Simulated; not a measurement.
**How far PBE and r2SCAN part for TaC, uniaxial stress, 2 GPa tension along z**

The parent structure is TaC in the rock salt structure (space group Fm-3m, No. 225; a = 4.476 Å; relaxed with 0.1 eV smearing). Axes: x, y, z lie along the cube axes.

(Cell as relaxed with PBE.)

Levels (PAW): PBE (420 eV, without spin-orbit coupling); r2SCAN (500 eV, no spin-orbit coupling).

Each level relaxes its own structure.

```
base                        PBE      r2SCAN
-------------------  ----------  ----------
volume per atom        11.21 Å³    11.11 Å³
lattice parameter a  8.458 bohr  8.433 bohr
band gap                   zero        zero
```

Now apply this change: uniaxial stress, 2 GPa tension along z; all other stress components relax to zero.

| quantity | PBE | r2SCAN |
|---|---|---|
| secant Young's modulus along z | 680 GPa | (withheld) |
| shortest interatomic distance | 4.227 bohr | (withheld) |

**Question.** Given the PBE results, estimate those of r2SCAN.

**Answer.** 
- secant Young's modulus along z, r2SCAN: 700 GPa
- shortest interatomic distance, r2SCAN: 4.215 bohr

PBE's secant Young's modulus along z lies 24.0 GPa below r2SCAN's; PBE's shortest interatomic distance lies 0.0128 bohr above r2SCAN's (0.3 %). Neither level is exact; r2SCAN is the comparison here, not a measurement.

Load acts through the strain it causes; cell and atoms are relaxed under it. Beyond what the load breaks, stability against distortions was not tested. The final runs are not spin-polarised. An odd electron count without spin: TaC.
